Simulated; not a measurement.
Defect calculation: W vacancy + Nb on the W site (V_W+Nb_W) in bcc W

Computed with PBE, PAW (plane waves to 420 eV). Set-up: 54-site cell; 4×4×4 shifted k-points; start: the W site; W 2.76 Å away; no spin–orbit coupling; energies good to tenths of an eV; the relaxation kept the symmetry of the starting site; relaxed from one start, so a lower configuration may exist.

Neighbours after relaxation, in Å: of the emptied site: Nb 2.67, W 2.73, W 2.73, W 2.73, W 2.74, W 2.75, W 2.75, W 2.75 (the shell may go on); of the Nb atom: W 2.75, W 2.75, W 2.75, W 2.79, W 2.79, W 2.79, W 2.85.

Formation energies E_f are those of the neutral cell. Chemical conditions: host crystal and elements as references (Δμ(W) = 0.00 eV, Δμ(Nb) = 0.00 eV; Nb taken from its element, since no compound that bounds it was computed at this level; only phases computed here count, gases as isolated molecules at 0 K). Reference phases: Nb: bcc Nb, W: bcc W.

The name describes the start; the neighbours show where the atoms ended.

| charge | moment (μB) | point group | largest move off a lattice site (Å) | E_f, host crystal and elements as references (eV) |
|---|---|---|---|---|
| 0 | not spin-polarised | C3v | 0.08 | 2.78 |

Point groups are those of the whole cell at tolerances of 0.03 and 0.1 Å ("near" where only the looser one holds); none is given for unsettled states.

All states together cost roughly 40 core-minutes.
